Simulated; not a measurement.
Start from SnO2 in the rutile structure (space group P4_2/mnm, No. 136; a = 4.760 Å, c = 3.201 Å).

The other end (x = 1) is SiO2 in the rutile structure (space group P4_2/mnm, No. 136): 7.79 Å³/atom, gap 6.51 eV.

Method: r2SCAN/PAW, scalar-relativistic without spin-orbit coupling.

For the base:

```
Quantity                              Result
---------------------  ---------------------
Valence-band top at Γ  0.00, -0.77, -0.77 eV
```

Now apply this change: Si replaces 50.0 % of the Sn, ordered in a cell of 12 atoms (starting symmetry Pmmm) and fully relaxed.

Tabulated Pauling electronegativity and covalent radius: Sn 1.96, 1.39 Å; Si 1.90, 1.11 Å.

Starting cell:

```yaml
crystal:
  lattice:
    - [0.00000, 0.00000, -2.99869]
    - [-4.45941, -4.45941, 0.00000]
    - [-4.45941, 4.45941, 0.00000]
  atoms:
    - { symbol: Sn, position: [0.00000, 0.00000, 0.00000] }
    - { symbol: Si, position: [0.00000, 0.50000, 0.50000] }
    - { symbol: Sn, position: [0.50000, 0.50000, 0.00000] }
    - { symbol: Si, position: [0.50000, 0.00000, 0.50000] }
    - { symbol: O, position: [0.00000, 0.69409, 0.00000] }
    - { symbol: O, position: [0.00000, 0.19409, 0.50000] }
    - { symbol: O, position: [0.50000, 0.50000, 0.69409] }
    - { symbol: O, position: [0.50000, 0.00000, 0.19409] }
    - { symbol: O, position: [0.50000, 0.50000, 0.30591] }
    - { symbol: O, position: [0.50000, 0.00000, 0.80591] }
    - { symbol: O, position: [0.00000, 0.30591, 0.00000] }
    - { symbol: O, position: [0.00000, 0.80591, 0.50000] }
```

Question: Estimate the effect on the mixing energy, valence-band top at Γ and deviation of the volume from the linear.

Answer: The mixing energy amounts to +0.257 eV/atom; the valence-band top at Γ (three highest levels, from the VBM) goes from 0.00, -0.77, -0.77 eV to 0.00, -0.94, -0.95 eV; the deviation of the volume from the linear (Vegard-type) interpolation is +1.0 %.

Γ of the doubled 12-atom cell also holds states folded in from M of the rutile cell, so its levels needn't match those of the base one by one. These are small ordered cells, not random alloys; other orderings at the same x differ. Gaps are read on the SCF mesh and a high-symmetry path. Stability against distortions was not tested.
